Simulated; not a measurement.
Starting geometry of a relaxation of a model of amorphous Si39O78 on silicon (001), as a relaxation without the moments of this run left it. It is a model cell: composition and starting density were chosen by hand.

```
CELL_PARAMETERS angstrom
     11.60360     0.00000     0.00000
      0.00000    11.60360     0.00000
      0.00000     0.00000    24.41036
ATOMIC_POSITIONS crystal
  Si 0.15390 0.17722 0.01303
  Si 0.17849 0.50051 0.01861
  Si 0.15481 0.83212 0.02091
  Si 0.55293 0.14685 0.00247
  Si 0.45147 0.48412 0.01315
  Si 0.52020 0.81786 0.01225
  Si 0.77727 0.14285 0.01622
  Si 0.83872 0.47093 0.01267
  Si 0.79154 0.80665 0.01850
  Si 0.16901 0.00556 0.06781
  Si 0.15731 0.33435 0.07249
  Si 0.15981 0.66233 0.07402
  Si 0.50557 0.99155 0.06422
  Si 0.49975 0.31190 0.06165
  Si 0.48724 0.65094 0.06742
  Si 0.82734 0.97995 0.06831
  Si 0.82889 0.30770 0.06887
  Si 0.82026 0.63809 0.07055
  Si 0.99852 0.99020 0.12160
  Si 0.99160 0.32300 0.12618
  Si 0.98942 0.65043 0.12541
  Si 0.33702 0.99754 0.12092
  Si 0.33321 0.32409 0.12093
  Si 0.32695 0.65727 0.12654
  Si 0.66356 0.98323 0.12475
  Si 0.66106 0.32512 0.12261
  Si 0.65423 0.64659 0.12505
  Si 0.99411 0.15557 0.17908
  Si 0.99343 0.48655 0.18293
  Si 0.99832 0.82197 0.17689
  Si 0.32821 0.16242 0.17766
  Si 0.33177 0.48755 0.18083
  Si 0.32941 0.82735 0.17626
  Si 0.66086 0.15490 0.17730
  Si 0.66068 0.48602 0.18323
  Si 0.66450 0.81658 0.17893
  Si 0.16088 0.16168 0.23350
  Si 0.16347 0.48585 0.23673
  Si 0.16508 0.82292 0.23264
  Si 0.49414 0.16143 0.23198
  Si 0.49616 0.48688 0.23948
  Si 0.49516 0.81770 0.23023
  Si 0.82677 0.15763 0.23388
  Si 0.82842 0.49360 0.23907
  Si 0.83403 0.82507 0.23285
  Si 0.16607 0.99382 0.28521
  Si 0.15538 0.32172 0.29564
  Si 0.16832 0.65574 0.28955
  Si 0.48761 0.98689 0.27981
  Si 0.49423 0.31781 0.29480
  Si 0.50115 0.65900 0.29259
  Si 0.83821 0.99049 0.28886
  Si 0.81969 0.32220 0.29200
  Si 0.84013 0.66541 0.29349
  Si 0.01129 0.99374 0.34612
  Si 0.97908 0.32114 0.34937
  Si 0.01010 0.67963 0.34986
  Si 0.33073 0.98289 0.34003
  Si 0.32634 0.30999 0.34969
  Si 0.33225 0.65254 0.34652
  Si 0.65441 0.98944 0.32845
  Si 0.65961 0.31425 0.35383
  Si 0.67209 0.66961 0.34444
  Si 0.99577 0.15733 0.40355
  Si 0.98783 0.54926 0.42131
  Si 0.08157 0.83935 0.40036
  Si 0.36275 0.13686 0.40093
  Si 0.34919 0.48154 0.39884
  Si 0.29025 0.82259 0.39525
  Si 0.63710 0.12787 0.39748
  Si 0.60850 0.42950 0.43373
  Si 0.68304 0.84271 0.39300
  Si 0.68555 0.85433 0.51247
  Si 0.61738 0.54799 0.66958
  Si 0.44449 0.46729 0.78216
  Si 0.95148 0.46904 0.76279
  Si 0.95453 0.90347 0.87740
  Si 0.85153 0.10456 0.72451
  Si 0.96014 0.35194 0.86783
  Si 0.17923 0.14730 0.49516
  Si 0.19961 0.58103 0.62684
  Si 0.19950 0.82794 0.82089
  Si 0.97227 0.28152 0.65955
  Si 0.56467 0.21384 0.88416
  Si 0.63485 0.46214 0.92014
  Si 0.78524 0.02536 0.44776
  Si 0.60224 0.66558 0.83834
  Si 0.04843 0.23550 0.77396
  Si 0.01032 0.52127 0.96374
  Si 0.19090 0.16163 0.68440
  Si 0.79346 0.88756 0.77024
  Si 0.21330 0.91869 0.70390
  Si 0.51887 0.01780 0.56704
  Si 0.42285 0.05521 0.68229
  Si 0.77763 0.59595 0.50208
  Si 0.33006 0.86183 0.52209
  Si 0.20129 0.57660 0.76130
  Si 0.07102 0.74304 0.63017
  Si 0.35438 0.62773 0.56722
  Si 0.23319 0.49545 0.47721
  Si 0.61774 0.07756 0.77145
  Si 0.93351 0.78390 0.95294
  Si 0.33585 0.87002 0.92720
  Si 0.44110 0.39194 0.59264
  Si 0.91563 0.14603 0.94321
  Si 0.58278 0.27944 0.54105
  Si 0.83748 0.67426 0.69601
  Si 0.25066 0.37385 0.55443
  Si 0.78042 0.40669 0.59534
  Si 0.12850 0.88974 0.52430
  Si 0.38143 0.13840 0.94852
  O  0.98197 0.65269 0.94001
  O  0.89154 0.60320 0.46359
  O  0.88646 0.25463 0.89961
  O  0.28316 0.61268 0.50866
  O  0.48488 0.49012 0.42052
  O  0.15048 0.80806 0.67751
  O  0.66479 0.57133 0.88024
  O  0.94706 0.14097 0.77192
  O  0.71797 0.30064 0.56370
  O  0.74029 0.72583 0.52327
  O  0.32836 0.16158 0.67171
  O  0.67943 0.53214 0.46550
  O  0.08166 0.86926 0.85160
  O  0.56537 0.13746 0.53929
  O  0.62015 0.14685 0.93695
  O  0.39238 0.98256 0.54274
  O  0.88794 0.41890 0.81742
  O  0.31330 0.49117 0.99498
  O  0.45814 0.81926 0.95037
  O  0.80645 0.75635 0.74813
  O  0.87530 0.54794 0.72330
  O  0.72163 0.14718 0.73879
  O  0.94822 0.42618 0.39415
  O  0.12272 0.03288 0.52411
  O  0.65743 0.80813 0.99518
  O  0.69807 0.43829 0.64741
  O  0.30704 0.82940 0.86413
  O  0.16717 0.45235 0.59936
  O  0.71698 0.65377 0.66368
  O  0.30333 0.49657 0.78548
  O  0.21475 0.57194 0.69463
  O  0.19619 0.70192 0.79102
  O  0.26457 0.20107 0.97234
  O  0.14105 0.03106 0.68131
  O  0.49648 0.07883 0.73777
  O  0.35325 0.83911 0.45643
  O  0.61472 0.34649 0.88250
  O  0.85697 0.96537 0.72199
  O  0.81034 0.90491 0.40965
  O  0.94485 0.03448 0.90290
  O  0.94141 0.72138 0.65720
  O  0.20014 0.24172 0.54385
  O  0.33555 0.00946 0.92866
  O  0.02026 0.44432 0.90698
  O  0.74103 0.44923 0.96323
  O  0.89232 0.16853 0.66826
  O  0.29742 0.12162 0.46084
  O  0.02358 0.84686 0.99664
  O  0.34788 0.93542 0.68492
  O  0.91044 0.36995 0.61904
  O  0.85912 0.89594 0.82827
  O  0.60012 0.90259 0.56015
  O  0.60012 0.14463 0.82854
  O  0.51299 0.04656 0.63241
  O  0.98593 0.34091 0.72690
  O  0.10059 0.52624 0.45937
  O  0.49790 0.58824 0.80942
  O  0.59000 0.32180 0.47653
  O  0.07541 0.52051 0.77697
  O  0.77862 0.96236 0.50830
  O  0.06625 0.28971 0.83322
  O  0.50050 0.12550 0.41745
  O  0.09399 0.19991 0.44817
  O  0.61514 0.84563 0.45337
  O  0.66369 0.94316 0.77760
  O  0.42360 0.21061 0.89238
  O  0.17178 0.20704 0.74779
  O  0.51717 0.49212 0.95332
  O  0.39083 0.76394 0.56257
  O  0.23826 0.81410 0.96708
  O  0.89043 0.11722 0.44532
  O  0.06073 0.83054 0.57702
  O  0.80435 0.51820 0.55663
  O  0.03807 0.17783 0.97396
  O  0.21561 0.91909 0.77038
  O  0.10468 0.24393 0.64765
  O  0.06088 0.84409 0.46869
  O  0.46403 0.53704 0.57135
```

All values below come from PBE, scalar-relativistic without spin-orbit coupling (plane waves to 420 eV, PAW). Sampling: the zone centre alone; Fermi-Dirac width 0.01 eV; collinear spin, started from moments on atoms (at the end a net moment of 2.0 μB). The cell may change along c alone.

Neighbours within Si-Si 2.60 Å, Si-O 1.94 Å, O-O 1.58 Å count as bonded. Two cations that share two anions don't count as bonded, nor two that share one unless they lie closer than Si-Si 2.38 Å.

Question: What does the relaxation do?

Answer: The energy falls by 1 meV/atom in 10 steps, and the largest force component goes from 0.23 to 0.029 eV/Å. The calculation finished and met its thresholds. The volume changes by +0.0 %, to 3286.9 Å³. Stress components of up to 1.0 GPa stay. Mean coordination at one set of cut-offs (Si counts both Si and O neighbours; crystal and film together): Si 3.92 to 3.92, O 2.01 to 2.01.

Question: Which 6 atoms move most, and how (Å, apart from the cell's own change and a common shift)?

Answer: 
```tsv
atom	dx	dy	dz
Si104	-0.03	-0.05	-0.21
Si63	0.01	-0.09	0.05
Si108	-0.09	0.01	-0.04
Si106	0.07	-0.04	-0.03
O116	-0.02	-0.03	0.07
O137	-0.05	0.02	-0.03
```
